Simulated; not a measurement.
GaP (R3m), r2SCAN with spin-orbit coupling, rigid bands: Condition of this run: biaxial stress in (111) of -2.8 GPa (compression positive) (the target of the relaxation). band gap 1.65 eV, N_c = 6.71e18 cm⁻³ and N_v = 8.34e18 cm⁻³ at 300 K, direction-averaged conductivity masses of 0.235 mₑ (electrons) and 0.338 mₑ (holes). Take k_BT = 0.02585 eV.

Q: What built-in voltage has an abrupt junction with N_A = 1e16 and N_D = 1e17 cm⁻³, all dopants ionised?

A: V_bi = E_g/e − (k_BT/e) ln(N_c N_v/(N_A N_D)) = 1.65 − 0.02585 × 10.93 = 1.37 V. It follows the computed gap one for one.

Q: What thermal injection velocity √(2k_BT/πm) limits a ballistic channel?

A: 1.11e7 cm/s for electrons and 9.25e6 cm/s for holes, a ratio of √(m_h/m_e) = 1.20, for dilute carriers and the direction-averaged masses. Under this stress both masses differ strongly between [111] and the (111) plane, and along [111] the holes are the lighter carriers, so a real channel's values depend on its direction.

Q: Find the intrinsic carrier density and the intrinsic Fermi level.

A: n_i = √(N_c N_v) exp(−E_g/2k_BT) = 7.48e18 × exp(−31.91) = 1.0e5 cm⁻³. The level lies (k_BT/2) ln(N_v/N_c) = 3 meV from mid-gap (positive towards the conduction band). Each 0.1 eV added to the gap lowers n_i by a factor of 6.9.

Rigid, parabolic bands with the computed gap, which r2SCAN puts too low in GaP, so that n_i comes out far too high and V_bi too low; masses take one relaxation time for all states. Geometry: cell and atoms relaxed with PBEsol.
